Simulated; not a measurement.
## Response to strain in CdS

Consider CdS in the wurtzite structure (space group P6_3mc, No. 186; a = 4.124 Å, c = 6.708 Å). Axes: x lies along a and z along c of the hexagonal cell.

Strains are applied to the cell and any free atomic positions relax; under biaxial strain the out-of-plane vector relaxes too.

Method: PBEsol, no spin-orbit coupling.

| biaxial strain, plane normal [001], relaxed out of plane (%) | out-of-plane strain (%) |
|---|---|
| -3 | 2.85 |
| -2.4 | ? |
| -1.8 | 1.72 |
| -1.2 | 1.15 |
| -0.6 | 0.59 |
| 0 | 0.00 |

Q: Fit ε⊥ = −νε + γε² (strains in %) to the rows shown and predict the withheld row.

A: Least squares on the printed values gives ν = 0.97 (the biaxial Poisson response) and γ = -0.007 (largest residual 0.01 %); this predicts 2.29 %, and the run gives 2.29 %, in agreement.

No phonon test of stability was made.
